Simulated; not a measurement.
TaN, response to strain

Take TaN in the rock salt structure (space group Fm-3m, No. 225; a = 4.417 Å) as the base. Axes: x, y, z lie along the cube axes.

Strains are applied to the cell and any free atomic positions relax; under stress the whole cell relaxes.

Level of theory: PBE, scalar-relativistic without spin-orbit coupling.

Candidates:
(a) strain tensor (xx, yy, zz, yz, xz, xy) = (−0.40, −0.81, −1.97, −0.09, +0.93, −0.05) %
(b) isotropic strain −1.91 %
(c) strain tensor (xx, yy, zz, yz, xz, xy) = (+0.45, −0.19, −1.74, +0.90, −0.20, −0.33) %
(d) uniaxial stress, 3 GPa tension along z
(e) uniaxial strain ε_zz = +1.85 %

Notes on the quantities. energy relative to the base: free energy F.

Order them by energy relative to the base, lowest first.

(d) uniaxial stress, 3 GPa tension along z (+0.5 meV/atom), (e) uniaxial strain ε_zz = +1.85 % (+7.5 meV/atom), (c) strain tensor (xx, yy, zz, yz, xz, xy) = (+0.45, −0.19, −1.74, +0.90, −0.20, −0.33) % (+8.6 meV/atom), (a) strain tensor (xx, yy, zz, yz, xz, xy) = (−0.40, −0.81, −1.97, −0.09, +0.93, −0.05) % (+15 meV/atom), (b) isotropic strain −1.91 % (+39 meV/atom)

Without a gap, meshes like the base's 18×18×18 leave anisotropic stresses uncertain by several tenths of a GPa, and small strain energies with them. Beyond what the load breaks, stability against distortions was not tested. All final runs are without spin polarisation. This is not the structure that TaN has at room temperature and ambient pressure.
